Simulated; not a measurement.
The reference is KBr in the rock salt structure (space group Fm-3m, No. 225; a = 6.705 Å). Axes: x, y, z lie along the cube axes.

Calculations: PBE (plane waves to 420 eV, PAW, scalar-relativistic without spin-orbit coupling).

For the base:

Band gap: 4.31 eV

One thing is altered: uniaxial strain ε_zz = +1.50 %, all other strain components held at zero, atoms relaxed at fixed cell.

Question: What happens to the energy relative to the base?

Answer: The energy grows by 0.7 meV/atom.

Question: What happens to the stress?

Answer: The stress (xx, yy, zz, yz, xz, xy; compression positive) is (-0.07, -0.07, -0.41, 0.00, 0.00, 0.00) GPa.

Question: Estimate the effect on the band gap.

Answer: The band gap decreases by 0.04 eV to 4.27 eV.

Whether these cells are dynamically stable was not tested.

The program is an electronic-structure code.
